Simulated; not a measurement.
A thermal frame of WSi2 (C11b type), cell Si36W18, with the crystal as the starting point, held near 10 GPa [in the run: it stayed crystalline]. All values below come from PBE (plane waves, PAW).

- plane-wave cutoff: 420 eV
- k-points: 2x2x2 mesh shifted by half a step
- spin: not polarised; no spin-orbit coupling

A check of the k-sampling: on the last frame of the same run a denser mesh moved the PBE forces by 0.060 eV/Å rms, the static pressure by 0.09 GPa and the free energy by 2 meV/atom.

```xyz
54
Lattice="9.5765 0.0000 0.0000 0.0000 9.5729 0.0000 0.0000 0.0000 7.7748" Properties=species:S:1:pos:R:3:forces:R:3 pbc="T T T"
Si    1.5769    1.5554    1.3716  -0.287  -0.154  -0.195
Si   -0.0804   -0.1105    2.6503   0.388   0.813   0.361
Si   -0.0454   -0.1902    5.2353  -0.032   1.010  -0.282
Si    1.5552    1.4738    6.5540  -0.013   0.741  -0.223
W    -0.0031   -0.0597    0.0527  -0.975   0.136   0.007
W     1.6245    1.5127    3.9488  -0.784   0.545  -0.040
Si    1.5293    4.6925    1.2802  -0.006   0.878   0.675
Si   -0.0265    3.1835    2.7459   0.011  -0.235  -0.828
Si   -0.0058    3.0779    5.2658  -0.054   0.292  -0.456
Si    1.5278    4.7000    6.5100   0.380   0.447   0.321
W    -0.0132    3.1562    0.0533   0.031  -0.614   0.212
W     1.5193    4.7596    3.9477   0.376  -0.299  -0.378
Si    1.5200    7.9990    1.3550   0.523  -0.726  -0.325
Si   -0.1079    6.4631    2.6122   0.348  -1.654   0.559
Si   -0.0290    6.3166    5.3055  -0.561  -0.155  -1.370
Si    1.5376    7.8906    6.5253   0.276   0.141   0.176
W    -0.1523    6.3558    0.0473   1.638  -0.822   0.713
W     1.5315    7.8972    3.9317   0.069   0.347  -0.017
Si    4.7682    1.5807    1.2736   0.032  -0.375   0.592
Si    3.2114   -0.0182    2.6312  -0.591  -0.226   0.450
Si    3.1454   -0.0227    5.2812   0.089  -0.532  -1.181
Si    4.6416    1.5818    6.4958   1.102  -0.408   0.368
W     3.1468   -0.0503    0.0290   0.090   0.106   0.534
W     4.7674    1.5477    3.9446   0.281   0.080  -0.390
Si    4.7512    4.7062    1.3233   0.069   0.267  -0.167
Si    3.1748    3.1183    2.6039  -0.131   0.082   0.893
Si    3.2071    3.2151    5.1783  -0.923  -0.658   0.174
Si    4.7745    4.7374    6.4609  -0.608  -0.110   1.528
W     3.1774    3.1529    0.0931  -0.363   0.164  -1.457
W     4.7852    4.7125    3.9244  -1.374  -0.115  -0.580
Si    4.6471    7.9004    1.3802   0.750  -0.064  -1.038
Si    3.0922    6.2822    2.5854   0.100   0.285   0.484
Si    3.1944    6.3227    5.1532  -0.603   0.061   0.538
Si    4.7446    7.9585    6.4575   0.097  -0.071   0.935
W     3.0921    6.3892    0.0121   0.472  -1.494   0.284
W     4.7153    7.9224    3.9213   0.127   0.107  -0.115
Si    7.9588    1.5635    1.2879   0.334  -0.729   0.596
Si    6.2661   -0.0751    2.6201   0.532   0.138   0.227
Si    6.4559   -0.0005    5.2246  -1.003  -0.416  -0.071
Si    7.9680    1.5795    6.5493  -0.163  -0.513  -0.186
W     6.3024   -0.0321    0.0074   0.712  -0.222   0.564
W     8.0350    1.5258    3.9451  -0.983  -0.416   0.026
Si    7.8916    4.6710    1.3207   0.501   1.057   0.531
Si    6.4884    3.0425    2.6411  -1.257   0.493   0.389
Si    6.3324    3.1448    5.2298   0.206  -0.538   0.029
Si    7.9423    4.6881    6.5384  -0.158   0.565   0.058
W     6.4061    3.1314    0.0841  -1.320  -0.240  -1.081
W     7.8577    4.6930    4.0047   1.738   0.669  -1.161
Si    7.9153    7.9781    1.3735  -0.786  -0.329  -0.800
Si    6.3017    6.2871    2.6391   0.365   0.327  -0.155
Si    6.2259    6.2431    5.2398   1.394   1.259  -0.149
Si    7.9604    7.8857    6.6130  -1.150   0.378  -0.932
W     6.2614    6.3208    0.0313   0.449   0.125   0.343
W     7.8636    7.8831    3.9002   0.644   0.604   1.011
```

At which temperature was this frame sampled?
(A) 60 K
(B) 310 K
(C) 180 K
(D) 110 K

B, 310 K. The rms force component is 0.64 eV/Å.
